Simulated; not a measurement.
Start from Mg₂Si (space group Fm-3m, No. 225; a = 6.340 Å). Axes: x, y, z lie along the cube axes.

The values are results of r2SCAN, no spin-orbit coupling, earlier PAW set, not measurements.

Strains are applied to the cell and any free atomic positions relax; under biaxial strain the out-of-plane vector relaxes too.

One change was made to it. Results:

```json
[
 {"quantity": "energy relative to the base (free energy F)", "base": "0 meV/atom", "after": "+41 meV/atom"},
 {"quantity": "band gap", "base": "0.45 eV", "after": "zero"},
 {"quantity": "volume per atom", "base": "21.23 Å³", "after": "19.77 Å³"},
 {"quantity": "pressure (mean of the normal stresses, compression positive)", "base": "0.0 GPa", "after": "4.9 GPa"}
]
```

Name the change that was made.
A) biaxial strain −1.08 %, plane normal [111], relaxed out of plane
B) uniaxial strain ε_xx = +2.38 %
C) biaxial strain −4.44 %, plane normal [110], relaxed out of plane

C, biaxial strain −4.44 %, plane normal [110], relaxed out of plane. For comparison, the band gap in the other runs: uniaxial strain ε_xx = +2.38 % gives 0.40 eV; biaxial strain −1.08 %, plane normal [111], relaxed out of plane gives 0.39 eV.

The mesh was chosen for an insulator and is coarse for the gapless case. Whether these cells are dynamically stable was not tested. All final runs are without spin polarisation. A zero or small gap of Mg2Si under biaxial strain −4.44 %, plane normal [110], relaxed out of plane can be the functional's error rather than a property of the material.
